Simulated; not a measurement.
**Alloy series in MgO**

Start from MgO in the rock salt structure (space group Fm-3m, No. 225).

```
CELL_PARAMETERS angstrom
      0.00000     2.12687     2.12687
      2.12687     0.00000     2.12687
      2.12687     2.12687     0.00000
ATOMIC_POSITIONS crystal
  O  0.00000 0.00000 0.00000
  Mg 0.50000 0.50000 0.50000
```

The other end (x = 1) is CaO in the rock salt structure (space group Fm-3m, No. 225): 14.09 Å³/atom, gap 3.66 eV.

Ca replaces a fraction x of Mg; each row is one arrangement (x, atoms in the cell, starting space group or random), fully relaxed.

Level of theory: PBE (PAW; 420 eV plane waves; scalar-relativistic without spin-orbit coupling).

```tsv
variant	mixing energy	density	band gap
base	–	3.48 g/cm³	4.46 eV
x(Ca) = 0.25, 8 atoms, R-3m	+66 meV/atom	3.43 g/cm³	[?]
x(Ca) = 0.25, 8 atoms, P4/mmm	+99 meV/atom	3.36 g/cm³	3.55 eV
x(Ca) = 0.5, 8 atoms, Pmmn	+83 meV/atom	3.36 g/cm³	4.13 eV
x(Ca) = 0.5, 4 atoms, R-3m	+82 meV/atom	3.39 g/cm³	[?]
x(Ca) = 0.5, 8 atoms, I4_1/amd	+97 meV/atom	3.33 g/cm³	[?]
x(Ca) = 0.667, 6 atoms, Immm	+83 meV/atom	3.33 g/cm³	[?]
x(Ca) = 0.75, 8 atoms, Pm-3m	+99 meV/atom	3.29 g/cm³	3.31 eV
```

**Question.** Complete the table.

**Answer.** 
- x(Ca) = 0.25, 8 atoms, R-3m, band gap: 4.15 eV
- x(Ca) = 0.5, 4 atoms, R-3m, band gap: 4.21 eV
- x(Ca) = 0.5, 8 atoms, I4_1/amd, band gap: 3.97 eV
- x(Ca) = 0.667, 6 atoms, Immm, band gap: 4.08 eV

Each cell is one ordered arrangement of few atoms, which overstates ordering effects compared with a random alloy. Whether these cells are dynamically stable was not tested.
